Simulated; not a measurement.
Starting geometry of a relaxation of a model of amorphous Si$_{24}$O$_{45}$F$_{6}$, as a machine-learned potential (CHGNet) left it. It is a model cell: composition and starting density were chosen by hand, and all elements were melted together.

```
CELL_PARAMETERS angstrom
     10.41579     0.00000     0.00000
      0.00000    10.41579     0.00000
      0.00000     0.00000    10.41579
ATOMIC_POSITIONS crystal
  Si 0.32992 0.12298 0.24751
  Si 0.05452 0.78290 0.50006
  Si 0.79814 0.44121 0.69215
  Si 0.81306 0.96495 0.08982
  Si 0.69349 0.36475 0.41661
  Si 0.16010 0.66721 0.76009
  Si 0.78541 0.82994 0.51138
  Si 0.40123 0.40937 0.32699
  Si 0.09708 0.28384 0.01258
  Si 0.58941 0.76338 0.09162
  Si 0.22931 0.19478 0.78723
  Si 0.05913 0.32161 0.61202
  Si 0.19769 0.53918 0.50685
  Si 0.08851 0.04090 0.62577
  Si 0.85564 0.96452 0.80882
  Si 0.03099 0.08293 0.20911
  Si 0.37942 0.26117 0.00802
  Si 0.40994 0.85719 0.32276
  Si 0.51881 0.79727 0.58772
  Si 0.59740 0.05866 0.71757
  Si 0.47918 0.50936 0.06190
  Si 0.41992 0.71033 0.86112
  Si 0.79037 0.08549 0.34532
  Si 0.91398 0.71185 0.76204
  O  0.50173 0.35810 0.02419
  O  0.72016 0.41954 0.55950
  O  0.82223 0.59280 0.71664
  O  0.52063 0.80570 0.22630
  O  0.33783 0.26525 0.31449
  O  0.41480 0.79794 0.46897
  O  0.49877 0.80028 0.96469
  O  0.18746 0.32050 0.70307
  O  0.83310 0.83223 0.66067
  O  0.14562 0.67246 0.43984
  O  0.72385 0.21301 0.40379
  O  0.24234 0.33325 0.04853
  O  0.60160 0.60506 0.09033
  O  0.26862 0.75285 0.83307
  O  0.05233 0.74463 0.65831
  O  0.99319 0.00523 0.74275
  O  0.01689 0.21591 0.12621
  O  0.23152 0.57342 0.65776
  O  0.94565 0.10466 0.33805
  O  0.74039 0.05529 0.19873
  O  0.36520 0.22069 0.85746
  O  0.93107 0.36047 0.69151
  O  0.65143 0.74834 0.51649
  O  0.08473 0.42978 0.50090
  O  0.32507 0.48860 0.43725
  O  0.52936 0.94502 0.63721
  O  0.11682 0.18024 0.89705
  O  0.04290 0.17552 0.55847
  O  0.54752 0.39246 0.37561
  O  0.40840 0.57023 0.93322
  O  0.91137 0.76594 0.43864
  O  0.48616 0.71050 0.71637
  O  0.88016 0.81804 0.87279
  O  0.41028 0.01415 0.32726
  O  0.81764 0.03322 0.94925
  O  0.75056 0.04764 0.72143
  O  0.73020 0.83042 0.08809
  O  0.22904 0.06775 0.69452
  O  0.96610 0.95778 0.13662
  O  0.39223 0.13707 0.10321
  O  0.10402 0.93080 0.51229
  O  0.75683 0.96717 0.44333
  O  0.03632 0.62786 0.84415
  O  0.39711 0.49923 0.19732
  O  0.18280 0.06921 0.24093
  F  0.01333 0.40481 0.97024
  F  0.54589 0.05643 0.86197
  F  0.55833 0.19103 0.65025
  F  0.27672 0.80884 0.26210
  F  0.71235 0.38811 0.80789
  F  0.78558 0.44226 0.31991
```

Level of theory: PBE, scalar-relativistic without spin-orbit coupling (plane waves to 420 eV, PAW). Sampling: the zone centre alone; Fermi-Dirac width 0.02 eV; no spin polarisation. The cell may change its volume, not its shape.

Neighbours within Si-Si 2.60 Å, Si-O 2.00 Å, Si-F 1.82 Å, O-O 1.58 Å, O-F 1.48 Å, F-F 1.37 Å count as bonded. Two cations that share two anions don't count as bonded, nor two that share one unless they lie closer than Si-Si 2.38 Å.

### Question
What does the relaxation do?

### Answer
The energy falls by 1 meV/atom in 11 steps, and the largest force component goes from 0.62 to 0.010 eV/Å. Self-consistency was reached. The volume changes by +0.4 %, to 1134.8 Å³ (the energy change holds a step of up to some meV/atom where a fresh plane-wave basis is taken at the new cell). Stress components of up to 0.6 GPa stay. Mean coordination at one set of cut-offs (metal atoms count anions alone where O, N, F or Cl are present): Si 4.04 to 4.04, O 2.02 to 2.02, F 1.00 to 1.00.

### Question
Which 12 atoms move most, and how (Å, apart from the cell's own change and a common shift)?

### Answer

| atom | dx | dy | dz |
|---|---|---|---|
| F71 | -0.16 | -0.22 | -0.04 |
| F75 | 0.14 | -0.16 | 0.06 |
| O69 | -0.03 | 0.11 | 0.14 |
| O53 | 0.09 | 0.15 | -0.04 |
| O35 | -0.15 | -0.05 | 0.06 |
| O60 | -0.09 | -0.08 | 0.10 |
| F72 | -0.09 | -0.08 | 0.09 |
| O43 | -0.08 | 0.12 | 0.04 |
| O31 | 0.09 | -0.05 | -0.10 |
| O63 | -0.01 | 0.04 | 0.13 |
| Si20 | -0.08 | -0.10 | 0.02 |
| O33 | 0.00 | -0.10 | -0.07 |
